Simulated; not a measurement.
A periodic model of liquid or glassy (it is in mid-quench) IGZO (In10Ga10Zn10O40): The frame is taken from the quench, at a set temperature of 1667 K (mean kinetic temperature of the ramp that ends there 1733 K), run with the CHGNet potential and a short-range wall. O atoms were pushed apart under 1.9 Å during the dynamics, to hinder bonds among them. The volume is set by the preparation, not predicted. It is a model cell: composition and starting density were chosen by hand, and all elements were melted together. Levels lie close to the Fermi energy in this frame, and no moments were tried. The stretch lasted under a few ps.

```
CELL_PARAMETERS angstrom
      9.49264     0.00000     0.00000
      0.00000     9.49264     0.00000
      0.00000     0.00000     9.49264
ATOMIC_POSITIONS crystal
  In 0.95577 0.79003 0.74125
  In 0.47886 0.43246 0.87535
  In 0.59975 0.89200 0.35205
  In 0.02388 0.44152 0.55139
  In 0.49778 0.20143 0.56332
  In 0.71540 0.93673 0.94566
  In 0.93885 0.73054 0.37984
  In 0.20384 0.22427 0.70414
  In 0.34414 0.61191 0.19225
  In 0.73216 0.55249 0.66109
  Ga 0.72604 0.59360 0.00751
  Ga 0.81928 0.24850 0.41186
  Ga 0.89579 0.01232 0.24028
  Ga 0.22635 0.26400 0.03833
  Ga 0.00148 0.50409 0.15487
  Ga 0.39285 0.56346 0.55997
  Ga 0.07889 0.81266 0.05731
  Ga 0.33218 0.75279 0.87043
  Ga 0.29334 0.93396 0.19192
  Ga 0.45285 0.06408 0.91963
  Zn 0.80466 0.07804 0.63539
  Zn 0.76237 0.30397 0.05208
  Zn 0.09484 0.10430 0.39389
  Zn 0.29941 0.34314 0.31982
  Zn 0.06877 0.50365 0.88995
  Zn 0.58954 0.86659 0.66588
  Zn 0.63380 0.52327 0.31871
  Zn 0.27306 0.89080 0.53044
  Zn 0.99253 0.12920 0.95885
  Zn 0.57032 0.21164 0.20457
  O  0.72220 0.34037 0.25331
  O  0.26462 0.85378 0.02643
  O  0.58528 0.61234 0.14185
  O  0.19900 0.11966 0.94041
  O  0.99829 0.26882 0.39558
  O  0.97469 0.20575 0.71920
  O  0.79479 0.88252 0.64709
  O  0.67209 0.12220 0.82965
  O  0.51798 0.44968 0.67021
  O  0.48917 0.88634 0.84820
  O  0.44648 0.24180 0.36269
  O  0.41589 0.16868 0.75042
  O  0.18578 0.43644 0.14995
  O  0.34056 0.71765 0.63859
  O  0.83486 0.10723 0.07635
  O  0.47394 0.25431 0.02660
  O  0.70511 0.70147 0.84187
  O  0.95338 0.36219 0.03723
  O  0.41669 0.51457 0.38396
  O  0.47334 0.96132 0.52951
  O  0.12339 0.68810 0.23633
  O  0.69322 0.66740 0.46869
  O  0.07209 0.95009 0.20243
  O  0.93829 0.64410 0.02983
  O  0.91819 0.58214 0.70547
  O  0.55189 0.97518 0.14747
  O  0.21244 0.08486 0.54754
  O  0.72484 0.29756 0.56515
  O  0.80887 0.04074 0.40796
  O  0.10984 0.69452 0.86376
  O  0.68984 0.43400 0.91117
  O  0.92961 0.53397 0.31983
  O  0.05728 0.84045 0.54530
  O  0.79342 0.82817 0.25227
  O  0.23794 0.39775 0.54323
  O  0.38971 0.80300 0.31418
  O  0.39962 0.62035 0.97490
  O  0.22553 0.38858 0.87446
  O  0.95666 0.92059 0.91717
  O  0.21800 0.14086 0.21898
```

The numbers are results of PBE, scalar-relativistic without spin-orbit coupling (plane waves to 420 eV, PAW), not measurements. Sampling: the zone centre alone; Fermi-Dirac width 0.1 eV; no spin polarisation. One k-point is coarse where levels lie close to the Fermi energy, as here: forces can move by some tenths of an eV/Å on a denser mesh.

Question: What static pressure (without the ions' kinetic part) does the frame have on this sampling and cutoff?

Answer: 8.38 GPa

Question: Which atoms bear the largest forces, and how large is the r.m.s. force component?

Answer: In10 (6.78 eV/Å along [-0.97, -0.21, -0.13]), O55 (5.92 eV/Å along [0.90, -0.43, -0.09]), Ga14 (5.03 eV/Å along [0.24, 0.75, 0.62]), O62 (4.66 eV/Å along [-0.37, -0.49, 0.79]), O34 (4.51 eV/Å along [-0.09, -0.77, -0.63]), Ga17 (4.02 eV/Å along [-0.75, -0.56, -0.36]), O60 (3.85 eV/Å along [0.92, 0.38, -0.04]), Ga19 (3.60 eV/Å along [0.35, 0.66, 0.66]). The r.m.s. component is 1.45 eV/Å.
